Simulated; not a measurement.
We consider BaAl₄ (I4/mmm, No. 139), described by RPBE (plane waves, PAW).

Settings: plane-wave cutoff 520 eV, scalar-relativistic PAW data made under PBE.

Computed at the level's own relaxed cell.

Problem. What does this level give for the volume per atom, lattice constant a and lattice parameter c?

Solution. 
* **volume per atom**: 24.29 Å³/atom
* **lattice constant a**: 4.612 Å
* **lattice parameter c**: 11.420 Å

Note: the volume lies 7 % above that of the published cell; the bulk modulus comes from volumes at which shape and atoms were relaxed.

Spin–orbit coupling is not included.

Static lattice: no zero-point or thermal effects.
